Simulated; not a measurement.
## Defect calculation: Si vacancy + C vacancy (V_Si+V_C) in 4H silicon carbide

Method: PBE, PAW (plane waves to 420 eV). A 3×2×1 supercell of 96 sites was used; the energies come from a 2×2×2 shifted sampling of its zone. Sites at the start: the Si(h) site; C(k) 1.90 Å away. Energies of charged states are corrected for periodic images (point charge plus alignment at distant sites). Dielectric constants: PBE linear response of the host. Host gap at this level: 2.23 eV. A cell of this size leaves errors of a few tenths of an eV. Levels are measured in PBE's own, too narrow, gap. Spin–orbit coupling is left out. Each state is the lowest found from its start.

Formation energies E_f are given with the Fermi level at the valence-band maximum. Chemical conditions: C-rich (Δμ(C) = 0.00 eV, Δμ(Si) = -0.41 eV; only phases computed here count, gases as isolated molecules at 0 K); Si-rich (Δμ(C) = -0.41 eV, Δμ(Si) = 0.00 eV; only phases computed here count, gases as isolated molecules at 0 K). Reference phases: C: graphite, Si: silicon.

| charge | moment (μB) | largest move off a lattice site (Å) | image correction with alignment (eV) | E_f, C-rich (eV) | E_f, Si-rich (eV) | above the lowest spin state (eV) |
|---|---|---|---|---|---|---|
| +2† | 0 in all, 0.14 on one atom | 0.22 | -0.05 | – | – | 0.00 |
| +2† | not spin-polarised | 0.21 | -0.06 | – | – | 0.00 |
| +1 | 1.0 | 0.20 | -0.17 | 6.96 | 6.96 | 0.00 |
| +1 | 1.0 | 0.20 | -0.17 | 6.96 | 6.96 | 0.00 |
| 0 | 2.0 | 0.14 | 0.03 | 7.42 | 7.42 | 0.00 |
| 0 | not spin-polarised | 0.17 | 0.02 | 7.61 | 7.61 | 0.19 |
| −1 | 1.0 | 0.13 | 0.55 | 8.77 | 8.77 | 0.00 |
| −1 | 1.0 | 0.13 | 0.55 | 8.77 | 8.77 | 0.00 |
| −2 | not spin-polarised | 0.10 | 1.41 | 10.66 | 10.66 | 0.00 |
| −2 | 0.0 | 0.10 | 1.41 | 10.66 | 10.66 | 0.00 |

† Not settled in this cell, so no level is given: charge +2: level within 0.1 eV of a band edge or past it.

Starting moments that weren't kept: charge +2 began with 2 μB and ended with 0.0; charge +1 began with 3 μB and ended with 1.0; charge −1 began with 3 μB and ended with 1.0; charge −2 began with 2 μB and ended with 0.0.

Transition levels above the valence-band maximum: ε(+1/0) = 0.46 eV; ε(0/−1) = 1.35 eV; ε(−1/−2) = 1.89 eV. On the lower envelope of the bound states, inside the gap: (+1/0) at 0.46 eV; (0/−1) at 1.35 eV; (−1/−2) at 1.89 eV.

Flagged in the runs: a host whose relaxation on this sampling wasn't shown to rest.

All states together cost roughly 7 core-hours.
